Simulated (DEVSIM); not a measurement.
System: abrupt InP n-p junction, at 350 K.

| layer (left to right) | material | thickness (μm) | Nd (cm⁻³) | Na (cm⁻³) | τn (s) | τp (s) |
|---|---|---|---|---|---|---|
| 1 | InP | 41.0 | 2.1e15 | - | 1e-8 | 1e-8 |
| 2 | InP | 6.20 | - | 1.2e17 | 1e-8 | 1e-8 |

Left contact: ohmic. Right contact: ohmic. Voltage is applied to the left contact. Recombination: SRH at mid-gap, radiative. Mobility is μmin + (μ − μmin)/(1 + (N/Nref)^α).

The device is made up for the run: typed textbook-type constants, with dimensions and the other settings drawn at random. Values at 300 K; Nc and Nv go as T^1.5, mobilities as T to minus their exponent, the gap by Varshni's rule with the affinity fixed.

```tsv
parameter	InP
gap (eV)	1.344
affinity (eV)	4.38
permittivity	12.5
Nc (cm⁻³)	5.7e17
Nv (cm⁻³)	1.1e19
μn (cm²/Vs)	5200
μp (cm²/Vs)	170
μn,min	400
μp,min	10
Nref,n	3e17
Nref,p	4.9e17
αn	0.47
αp	0.62
T exponent of μn	2
T exponent of μp	2
B (cm³/s)	1.2e-10
Varshni α (eV/K)	0.000363
Varshni β (K)	162
```

DEVSIM, 1D drift-diffusion, Boltzmann statistics, complete ionisation; no tunnelling, impact ionisation, image-force lowering or self-heating.

The minority lifetime in layer 1 was swept, all else fixed.

| minority lifetime in layer 1 (s) | dark forward voltage at 100 A/cm² (V) | dark forward voltage at 1 A/cm² (V) |
|---|---|---|
| 3e-10 | 1.335 | 0.785 |
| 1e-9 | 1.333 | 0.798 |
| 3e-9 | 1.327 | 0.814 |
| 1e-8 | 1.312 | 0.831 |
| 3e-8 | … | … |
| 1e-7 | 1.210 | 0.861 |
| 3e-7 | 1.158 | 0.872 |

Q: Some entries are withheld; supply them.

A: 
- 3e-8, dark forward voltage at 100 A/cm² (V): 1.278
- 3e-8, dark forward voltage at 1 A/cm² (V): 0.846
